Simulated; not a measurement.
**What isotropic strain −0.76 % does to Mg2Ge**

Consider Mg2Ge in the anti-fluorite structure (space group Fm-3m, No. 225; a = 6.367 Å).

One thing is altered: an isotropic linear strain of −0.76 %, atoms relaxed at fixed cell.

Computed with r2SCAN (PAW; 500 eV plane waves; no spin-orbit coupling). Γ-centred 9×9×9 mesh, Fermi–Dirac width 0.05 eV.

```json
[
 {"quantity": "space group", "base": "Fm-3m (No. 225)", "changed": "Fm-3m (No. 225)", "shift": "–"},
 {"quantity": "shortest interatomic distance", "base": "2.757 Å", "changed": "2.736 Å", "shift": "-0.021 Å"},
 {"quantity": "energy relative to the base (free energy F)", "base": "0 meV/atom", "changed": "+2.0 meV/atom", "shift": "+2.0 meV/atom"},
 {"quantity": "pressure", "base": "-0.01 GPa", "changed": "1.33 GPa", "shift": "+1.34 GPa"},
 {"quantity": "band gap", "base": "0.44 eV", "changed": "0.42 eV", "shift": "-0.02 eV"},
 {"quantity": "gap character", "base": "indirect, Γ → X", "changed": "indirect, Γ → X", "shift": "–"},
 {"quantity": "smallest direct gap", "base": "1.67 eV", "changed": "1.81 eV", "shift": "+0.14 eV"},
 {"quantity": "mean gap deformation potential ΔEg/Δln V", "base": "–", "changed": "+0.8 eV", "shift": "–"},
 {"quantity": "width of the top valence band", "base": "2.76 eV", "changed": "2.82 eV", "shift": "+0.051 eV"},
 {"quantity": "electron mass", "base": "0.53 mₑ along k, 0.19 mₑ across (at X)", "changed": "0.53 mₑ along k, 0.19 mₑ across (at X)", "shift": "–"},
 {"quantity": "valley order (the lowest conduction-band minima on the path, energy above the VBM, named in the base's zone)", "base": "X along ⟨100⟩ 0.44 eV; L along ⟨111⟩ 1.56 eV; Γ 1.67 eV", "changed": "X along ⟨100⟩ 0.42 eV; L along ⟨111⟩ 1.67 eV; Γ 1.81 eV", "shift": "–"}
]
```

Effective masses come from finite differences of ±0.01 Å⁻¹. Along k means along the line from Γ to the band edge. Whether these cells are dynamically stable was not tested.
